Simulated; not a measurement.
Step 1 of the relaxation of Ru on the Al site in corundum, charge +2: positions (Å) and forces (eV/Å). Level of theory: PBE, PAW (plane waves to 420 eV). 2×2×2 Γ-centred k-points, spin-polarised from a moment of 3 μB. The relaxation began from the geometry relaxed at the charge before, with small random moves.

```
120
Lattice="9.6175 0.0000 0.0000 -4.8088 8.3290 0.0000 0.0000 0.0000 13.1251" Properties=species:S:1:pos:R:3:forces:R:3 pbc="T T T"
Ru     0.0035     0.0303     2.0532   -0.3397   -0.9259   -1.6512
Al     0.0070    -0.0037     4.6443   -0.0347    0.0134    2.9100
Al    -0.0030     0.0019     8.5104    0.0499   -0.0521    0.1472
Al    -0.0283     0.0022    11.2232    0.2325   -0.0353   -0.9907
Al     0.0179     2.7908     0.2698   -1.1007    1.5355   -1.3846
Al     0.0272     2.7807     4.1588    0.2782    2.0744    0.7163
Al    -0.0004     2.7763     6.8118   -0.0911    0.2708    0.5043
Al     0.0146     2.7818    10.6901   -0.1393    0.0557   -0.2775
Al     2.3782     1.3866     2.3760    2.3762    1.1124    0.8107
Al     2.4020     1.3821     6.3084    0.4447    0.2536    0.4412
Al     2.4047     1.3855     8.9886    0.0329   -0.0034    0.0430
Al     2.3702     1.3915    12.8687    1.9983    0.4652   -1.8095
O     -0.8001     1.3872     3.3791    0.4048   -2.1210   -1.1406
O     -1.6570     2.8897     9.8375   -0.0376   -0.0344    0.0072
O     -0.7703     1.5013    12.0233    0.4464   -0.0179    0.7785
O     -1.4725     2.8045     5.4985    0.0187   -0.3373   -0.4181
O      1.5851     0.0306     3.4325   -1.9605    0.2999   -1.7050
O      0.7384     1.2689     9.8362   -0.1155    0.1410    0.3229
O      0.7234     1.5364     5.5099   -0.0662   -0.9233   -1.0537
O     -0.7262     4.0528    12.0168    0.0367   -0.1710    0.2814
O      1.6700     0.1141     7.6685    0.0015   -0.0099   -0.3151
O      1.0516     1.5124     1.0025   -2.0251   -1.9064    2.0220
O      1.4872     2.7999    11.9852   -0.3011   -0.5548    0.6149
O      0.7414     4.0510     5.4733    0.1771   -0.0435   -0.2858
O      3.1324     0.1061     1.0547   -0.2836    0.4252    0.9107
O      1.6705     2.6629     7.6517   -0.0148    0.0107   -0.0049
O      3.3297    -0.0047     9.8349   -0.0106   -0.0505    0.1790
O      1.6817     2.9003     3.2497   -0.5777   -0.8223    0.0996
O      3.8777     1.3885     7.6577   -0.0158    0.0450   -0.1456
O      3.1664     2.6864     1.0840   -0.3662   -0.3799    0.0358
Al    -2.4086     4.1644     1.9325   -0.0169    0.1406   -0.0202
Al    -2.4107     4.1596     4.6049    0.0892   -0.2758    0.4086
Al    -2.3981     4.1637     8.4915   -0.0331   -0.0256    0.0050
Al    -2.3969     4.1579    11.1668    0.1411   -0.1706   -0.0916
Al    -2.3901     6.9747     0.2287    1.3418   -0.9768   -0.8970
Al    -2.3475     6.9019     4.1487    0.5461   -0.8541    0.7629
Al    -2.4076     6.9447     6.8066    0.2412   -0.1201    0.6290
Al    -2.4108     6.9291    10.6923    0.1064    0.0162   -0.4509
Al     0.0070     5.5522     2.4230   -0.1494   -0.1206    0.0495
Al     0.0044     5.5487     6.3104   -0.0232    0.0008    0.2212
Al     0.0068     5.5523     8.9895   -0.1660    0.0678   -0.0498
Al     0.0067     5.5506    12.8776   -0.3579   -0.0155   -0.3490
O     -3.1415     5.4267     3.2485   -0.1819    1.0019    0.3154
O     -4.0750     7.0550     9.8341    0.0792    0.0258    0.2452
O     -3.1268     5.6474    11.9893   -0.1199    0.3441    0.2752
O     -3.8692     6.9442     5.5287   -0.2416    0.4153   -1.2384
O     -0.9287     4.1741     3.2859    0.0071   -0.2075    0.0108
O     -1.6664     5.4357     9.8306    0.0222    0.0379    0.0538
O     -1.6675     5.6544     5.4726   -0.1663    0.1282   -0.3396
O     -3.1561     8.2299    12.0419   -0.1979   -0.2509    0.1837
O     -0.7339     4.2796     7.6503    0.0847    0.0087   -0.0249
O     -1.4611     5.5425     1.0768   -0.2104    0.1866    0.1167
O     -0.9278     6.9321    12.0204   -0.2141    0.1996    0.0542
O     -1.6371     8.2090     5.4961   -0.3811   -0.0680   -0.3784
O      0.7444     4.2881     1.0862    0.1371   -0.2040    0.0511
O     -0.7405     6.8270     7.6557    0.0219   -0.0530   -0.1411
O      0.9297     4.1714     9.8287    0.1344   -0.1070    0.0942
O     -0.7192     7.0497     3.2885   -0.1140    0.1549   -0.2087
O      1.4737     5.5595     7.6574   -0.0055   -0.0214   -0.1315
O      0.7197     6.8220     1.0844    0.2857    0.1834    0.0392
Al     4.8142     0.0083     1.9278   -0.1894   -0.0763   -0.0696
Al     4.8069     0.0081     4.6050    0.0844    0.2031    0.4456
Al     4.8118     0.0012     8.4917   -0.1100   -0.0444    0.0147
Al     4.8002     0.0046    11.1692   -0.1136   -0.0791   -0.0932
Al     4.8117     2.7788     0.2384   -0.2100   -0.0211   -0.4679
Al     4.8085     2.7794     4.1055   -0.0357   -0.0085    0.3006
Al     4.8155     2.7757     6.7936   -0.1147   -0.0215    0.1595
Al     4.8070     2.7744    10.6877    0.0255    0.0260   -0.1370
Al     7.2056     1.3653     2.4230   -1.6129    1.4937    0.1896
Al     7.2193     1.3908     6.3042   -0.3263    0.3954    0.5250
Al     7.2089     1.3907     8.9915    0.0422    0.0522    0.0084
Al     7.1978     1.4015    12.8879   -0.7531    0.4565   -1.3136
O      4.0725     1.2748     3.2706   -0.3272   -0.2495   -0.3112
O      3.1462     2.8883     9.8260   -0.0727    0.0923    0.0685
O      4.0694     1.4997    12.0100   -0.2889    0.0385    0.3106
O      3.3444     2.7703     5.4642   -0.2428   -0.0549   -0.1734
O      6.2845     0.0132     3.2495    0.5209   -0.5045    0.4504
O      5.5406     1.2808     9.8305    0.0056   -0.0774    0.0113
O      5.5476     1.5084     5.4676    0.0962   -0.2518   -0.2991
O      4.0780     4.0524    12.0075    0.0490    0.1054    0.2256
O      6.4733     0.1172     7.6540    0.1006   -0.0245   -0.0784
O      5.7081     1.4041     1.0770    0.4819   -0.3153    0.2070
O      6.2832     2.7719    12.0125    0.0722    0.0001    0.2171
O      5.5393     4.0490     5.4623    0.1332    0.2330   -0.2000
O      7.7873     0.0981     1.0389    2.6596    0.2423    1.5655
O      6.4735     2.6661     7.6511    0.1210   -0.0824   -0.0105
O      8.1432     0.0030     9.8344   -0.0040   -0.0191    0.1380
O      6.4726     2.8922     3.2763    0.2245   -0.2209   -0.1115
O      8.6887     1.3902     7.6670   -0.0610    0.0363   -0.1879
O      7.9510     2.6761     1.1228    0.5337   -1.0833   -0.2805
Al     2.4118     4.1543     1.9301    0.2159    0.3370    0.1216
Al     2.4139     4.1557     4.6109    0.0414   -0.0230    0.3076
Al     2.4047     4.1635     8.5001    0.1046    0.0282   -0.1746
Al     2.4102     4.1704    11.1673    0.1829    0.2066   -0.1171
Al     2.3925     6.9011     0.2243   -0.5407   -0.8796   -0.8003
Al     2.3807     6.9180     4.1787   -1.7622   -0.1957    0.4622
Al     2.4112     6.9478     6.8098   -0.2060   -0.2186    0.7052
Al     2.4047     6.9489    10.6868   -0.2090   -0.0614   -0.4167
Al     4.8056     5.6036     2.4383   -0.0807   -2.7199   -0.3619
Al     4.8079     5.5504     6.3137   -0.0619   -0.4336    0.4726
Al     4.8130     5.5524     8.9967    0.0024   -0.0336   -0.0613
Al     4.8603     5.5256    12.8726   -0.8857   -0.9046   -1.1583
O      1.6539     5.4298     3.2810    0.3487    0.2232    0.0993
O      0.7287     7.0500     9.8256    0.1570    0.1106    0.1566
O      1.6623     5.6674    12.0221    0.1506   -0.0428    0.1548
O      0.9307     6.9453     5.4740    0.1071    0.1553   -0.3272
O      3.8753     4.1596     3.2781    0.0646    0.4372   -0.1431
O      3.1394     5.4437     9.8295   -0.0686   -0.0566    0.1237
O      3.1242     5.6445     5.4938    0.1319    0.3473   -0.3581
O      1.6532     8.2141    11.9845    0.4026    0.1469    0.6556
O      4.0795     4.2764     7.6485   -0.0745   -0.0010    0.0059
O      3.3644     5.5545     1.1080   -0.0788    0.5134   -0.0343
O      3.8722     6.9196    11.9887    0.1633   -0.0211    1.0184
O      3.1434     8.2106     5.5287    0.5508   -0.0569   -1.2816
O      5.5512     4.2386     1.0768    0.1113    0.3797    0.1803
O      4.0728     6.8216     7.6654   -0.0063    0.0566   -0.1533
O      5.7476     4.1594     9.8235   -0.0602   -0.0621    0.1655
O      4.0044     6.9481     3.3930    1.8833    1.9161   -1.2280
O      6.2877     5.5454     7.6576   -0.0471    0.1551   -0.1524
O      5.6168     6.6697     0.9942   -0.9017    2.7023    2.1988
```

The cell's energy here lies 3.65 eV above the relaxed end, reached after 8 steps.
